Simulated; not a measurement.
# SiCl2 on the (101) surface of alpha cristobalite (a metastable polymorph) (every outer O closed by H; a constructed slab, bottom: O), one in a cell of 44 Å², started at the site 'top O'

Host crystal: alpha cristobalite, with a band gap (PBE, scalar-relativistic without spin-orbit coupling).

Level of theory: PBE (plane waves to 420 eV, PAW).

Set-up: 33 atoms, 9.2 Å thick at the start with caps and adatoms under the adsorbate (thin: gaps and levels are the slab's own); mesh 4x3x1; 0.01 eV smearing; dipole correction on; 15 atoms held, the rest relaxed; no symmetry held; no spin, no spin-orbit, no U, no dispersion correction. At the end it is bonded to O. In PBE it is, or lies within 0.03 eV of, the lowest of the starts that converged.

```yaml
adsorption energy against SiCl4(g) − Cl2(g): 4.34 eV
gap_of_the_slab_on_its_k_mesh: 3.17 eV
highest_filled_level_below_the_top_vacuum_level: 6.75 eV
change_of_the_step_from_the_bottom_to_the_top_vacuum_level_against_the_clean_slab: 1.59 eV
energy_released_by_relaxation: 8.92 eV
height of the binding atom over the mean of the host atoms within 0.3 Å of the top one: 111.8 pm
nearest_host_atoms_of_the_binding_atom: O at 2.17 Å, H at 2.34 Å, H at 2.58 Å
largest_move_of_a_host_atom: 0.49 Å
caution: the clean host was not checked against rearrangement in a larger or rattled cell
note: in the relaxation the adsorbate left its starting site by 1.5 Å
cost: about 30 core-minutes (a rough figure)
```

A negative adsorption energy means that the adsorbate is more stable on the surface than in its reference.
